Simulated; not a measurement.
```yaml
crystal:
  lattice:
    - [4.15038, 0.00000, 0.00000]
    - [0.00000, 4.15038, 0.00000]
    - [0.00000, 0.00000, 39.23100]
  atoms:
    - { symbol: Sr, position: [0.00000, 0.00000, 0.00094] }
    - { symbol: O, position: [0.50000, 0.50000, 0.99971] }
    - { symbol: Ti, position: [0.50000, 0.50000, 0.04797] }
    - { symbol: O, position: [0.50000, 0.00000, 0.04812] }
    - { symbol: O, position: [0.00000, 0.50000, 0.04812] }
    - { symbol: Sr, position: [0.00000, 0.00000, 0.09763] }
    - { symbol: O, position: [0.50000, 0.50000, 0.09712] }
    - { symbol: Ti, position: [0.50000, 0.50000, 0.14576] }
    - { symbol: O, position: [0.50000, 0.00000, 0.14581] }
    - { symbol: O, position: [0.00000, 0.50000, 0.14581] }
    - { symbol: Sr, position: [0.00000, 0.00000, 0.19477] }
    - { symbol: O, position: [0.50000, 0.50000, 0.19460] }
    - { symbol: Ti, position: [0.50000, 0.50000, 0.24332] }
    - { symbol: O, position: [0.50000, 0.00000, 0.24334] }
    - { symbol: O, position: [0.00000, 0.50000, 0.24334] }
    - { symbol: Sr, position: [0.00000, 0.00000, 0.29214] }
    - { symbol: O, position: [0.50000, 0.50000, 0.29210] }
    - { symbol: Ti, position: [0.50000, 0.50000, 0.34085] }
    - { symbol: O, position: [0.50000, 0.00000, 0.34085] }
    - { symbol: O, position: [0.00000, 0.50000, 0.34085] }
    - { symbol: Sr, position: [0.00000, 0.00000, 0.38957] }
    - { symbol: O, position: [0.50000, 0.50000, 0.38960] }
    - { symbol: Ti, position: [0.50000, 0.50000, 0.43838] }
    - { symbol: O, position: [0.50000, 0.00000, 0.43836] }
    - { symbol: O, position: [0.00000, 0.50000, 0.43836] }
    - { symbol: Sr, position: [0.00000, 0.00000, 0.48693] }
    - { symbol: O, position: [0.50000, 0.50000, 0.48710] }
    - { symbol: Ti, position: [0.50000, 0.50000, 0.53595] }
    - { symbol: O, position: [0.50000, 0.00000, 0.53589] }
    - { symbol: O, position: [0.00000, 0.50000, 0.53589] }
    - { symbol: Sr, position: [0.00000, 0.00000, 0.58407] }
    - { symbol: O, position: [0.50000, 0.50000, 0.58458] }
    - { symbol: Ti, position: [0.50000, 0.50000, 0.63373] }
    - { symbol: O, position: [0.50000, 0.00000, 0.63358] }
    - { symbol: O, position: [0.00000, 0.50000, 0.63358] }
    - { symbol: Sr, position: [0.00000, 0.00000, 0.68076] }
    - { symbol: O, position: [0.50000, 0.50000, 0.68199] }
    - { symbol: Hf, position: [0.50000, 0.50000, 0.73537] }
    - { symbol: O, position: [0.50000, 0.00000, 0.73529] }
    - { symbol: O, position: [0.00000, 0.50000, 0.73529] }
    - { symbol: Sr, position: [0.00000, 0.00000, 0.78765] }
    - { symbol: O, position: [0.50000, 0.50000, 0.78795] }
    - { symbol: Hf, position: [0.50000, 0.50000, 0.84085] }
    - { symbol: O, position: [0.50000, 0.00000, 0.84085] }
    - { symbol: O, position: [0.00000, 0.50000, 0.84085] }
    - { symbol: Sr, position: [0.00000, 0.00000, 0.89405] }
    - { symbol: O, position: [0.50000, 0.50000, 0.89375] }
    - { symbol: Hf, position: [0.50000, 0.50000, 0.94633] }
    - { symbol: O, position: [0.50000, 0.00000, 0.94642] }
    - { symbol: O, position: [0.00000, 0.50000, 0.94642] }
```

The numbers are results of PBE (plane waves to 420 eV, PAW), not measurements. Spin–orbit coupling is left out; the runs are not spin-polarised; PBE gaps are too small against experiment. Its k-point mesh 6×6×1, Fermi–Dirac width 0.01 eV.

Q: This cell holds two materials in layers. Name them, and give its gap.

A: A (001) superlattice of 7 unit cells of SrTiO3 and 3 of SrHfO3 (both in the cubic perovskite type), in-plane lattice that of SrHfO3; the cell holds Sr10O30Ti7Hf3 (SrHfO3 held in this type, which need not be the stable form; untilted and non-polar, as the cell's symmetry holds it, where a distortion can lie lower).
| Item | Value |
|---|---|
| strain of bulk SrTiO3 held on this lattice, in plane and along the normal | +5.43 %, then -2.81 % |
| PBE gap of the superlattice over the mesh and listed points off it | 1.64 eV |
